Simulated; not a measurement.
Ni3Ge: pressure series

Consider Ni3Ge in the Cu3Au type structure (space group Pm-3m, No. 221; a = 3.578 Å; non-magnetic; a cell from a computed database, its experimental status unchecked).

Cell and atoms are relaxed at each pressure.

Levels (PAW, earlier PAW set): PBE (420 eV, scalar-relativistic without spin-orbit coupling); r2SCAN (500 eV, scalar-relativistic without spin-orbit coupling).

The base cell above is that of PBE; each level relaxes its own structures.

```json
[
 {"case": "pressure −2 GPa", "lattice parameter a, PBE": "3.591 Å", "lattice parameter a, r2SCAN": "3.545 Å"},
 {"case": "pressure −1 GPa", "lattice parameter a, PBE": "3.585 Å", "lattice parameter a, r2SCAN": "3.540 Å"},
 {"case": "pressure 0.9 GPa", "lattice parameter a, PBE": "3.573 Å", "lattice parameter a, r2SCAN": "3.529 Å"},
 {"case": "pressure 2.1 GPa", "lattice parameter a, PBE": "3.566 Å", "lattice parameter a, r2SCAN": "3.523 Å"},
 {"case": "pressure 4.5 GPa", "lattice parameter a, PBE": "3.552 Å", "lattice parameter a, r2SCAN": "3.511 Å"},
 {"case": "pressure 9 GPa", "lattice parameter a, PBE": "3.528 Å", "lattice parameter a, r2SCAN": "3.490 Å"},
 {"case": "pressure 15 GPa", "lattice parameter a, PBE": "3.499 Å", "lattice parameter a, r2SCAN": "3.464 Å"},
 {"case": "pressure 22.5 GPa", "lattice parameter a, PBE": "3.468 Å", "lattice parameter a, r2SCAN": "3.435 Å"},
 {"case": "pressure 30 GPa", "lattice parameter a, PBE": "3.440 Å", "lattice parameter a, r2SCAN": "3.410 Å"}
]
```

PBE lies above r2SCAN in every row, by 0.030 Å to 0.046 Å. They put the cases in the same order.

Other magnetic orders, which the real material may have, were not ruled out. Load acts through the strain it causes; cell and atoms are relaxed under it. Whether these cells are dynamically stable was not tested. Competing high-pressure phases were not computed. Seeded moments were not kept for the base, pressure 0.9 GPa, pressure 2.1 GPa and pressure 4.5 GPa and more. Spin-polarised in the final run: r2SCAN pressure 0.9 GPa, r2SCAN base, r2SCAN pressure 2.1 GPa, r2SCAN pressure 4.5 GPa, r2SCAN pressure 9 GPa and r2SCAN pressure 15 GPa and more; the other runs are not.
